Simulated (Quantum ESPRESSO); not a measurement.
**Variants of one calculation on Ti3Al (P1, 8 atoms in the cell)**

```
Ti3Al
1.0
    5.74770     0.00000     0.00000
   -2.87385     4.97765     0.00000
    0.00000     0.00000     4.63055
Ti Al
6 2
Direct
  0.82563   0.65908   0.22711
  0.16633   0.32523   0.74619
  0.20060   0.87070   0.74585
  0.84604   0.16123   0.26969
  0.32021   0.14764   0.25363
  0.65410   0.83411   0.75960
  0.31896   0.65706   0.24799
  0.66813   0.34496   0.74994
```

Base run A: PBEsol, PseudoDojo standard norm-conserving (PBESOL) pseudopotentials run with Quantum ESPRESSO, self-consistent single point.

Its settings: ecutwfc = 85 Ry; occupations = smearing; smearing = cold; degauss = 0.0099958 Ry; potentials = {Ti: Ti.upf, Al: Al.upf}; K_POINTS = automatic 3 3 4 0 0 0; conv_thr = 1e-10 Ry; mixing_beta = 0.3.

The starting cell comes from a database of computed structures (which also holds hypothetical and non-ambient phases and stackings), without a prior relaxation at this level. Its atoms were displaced at random from the sites of space group no. 194. Spin polarisation is off. In the base run, forces exceed 1 eV/Å. Without a gap this mesh is coarse (it stands for a supercell whose shortest vector is 17 Å).

ΔF is the free energy per atom less that of run A. A dash stands where there is no value to compare (another energy zero or no entropy term, no result, no spin, no clean gap, or a mesh too coarse for one). Absolute energies have different zeros for different potentials, functionals, Hubbard and dispersion terms and are not compared across them.

Runs:
- B: conv_thr: 1e-10 Ry → 0.0073 Ry
- C: vdw_corr: default → grimme-d3; dftd3_version: default → 4; dftd3_threebody: default → true [PBEsol-D3(BJ) with three-body term]
- D: nosym: default → true
- E: nbnd: default → 39
- F: mixing_beta: 0.3 → 0.2; mixing_mode: default → plain
- G: mixing_ndim: default → 4
- H: occupations: smearing → tetrahedra_opt; smearing: cold → default; degauss: 0.0099958 Ry → default
- I: conv_thr: 1e-10 Ry → 1e-09 Ry

```json
[
 {"run": "A", "ΔF (meV/atom)": "0.00", "pressure (GPa)": "-1.70", "largest force (eV/Å)": "1.800"},
 {"run": "B", "ΔF (meV/atom)": "1.40", "pressure (GPa)": "-1.67", "largest force (eV/Å)": "1.857"},
 {"run": "C", "ΔF (meV/atom)": "–", "pressure (GPa)": "-6.07", "largest force (eV/Å)": "1.801"},
 {"run": "D", "ΔF (meV/atom)": "0.00", "pressure (GPa)": "-1.70", "largest force (eV/Å)": "1.800"},
 {"run": "E", "ΔF (meV/atom)": "0.94", "pressure (GPa)": "-1.78", "largest force (eV/Å)": "1.824"},
 {"run": "F", "ΔF (meV/atom)": "0.00", "pressure (GPa)": "-1.70", "largest force (eV/Å)": "1.800"},
 {"run": "G", "ΔF (meV/atom)": "0.00", "pressure (GPa)": "-1.70", "largest force (eV/Å)": "1.800"},
 {"run": "H", "ΔF (meV/atom)": "0.81", "pressure (GPa)": "-1.78", "largest force (eV/Å)": "1.823"},
 {"run": "I", "ΔF (meV/atom)": "0.00", "pressure (GPa)": "-1.70", "largest force (eV/Å)": "1.800"}
]
```

Run C against A: The pressure goes from -1.70 to -6.07 GPa and the largest force moves little (1.800 to 1.801 eV/Å).

Run B against A: The free energy goes up by 1.4 meV/atom, the pressure moves little (-1.70 to -1.67 GPa) and the largest force goes from 1.800 to 1.857 eV/Å.

Run E against A: The 39 bands only just hold the valence electrons, so every band is forced full and smearing can't act, which is wrong for a metal. The free energy is nearly the same (within 1 meV/atom), the pressure moves little (-1.70 to -1.78 GPa) and the largest force goes from 1.800 to 1.824 eV/Å.
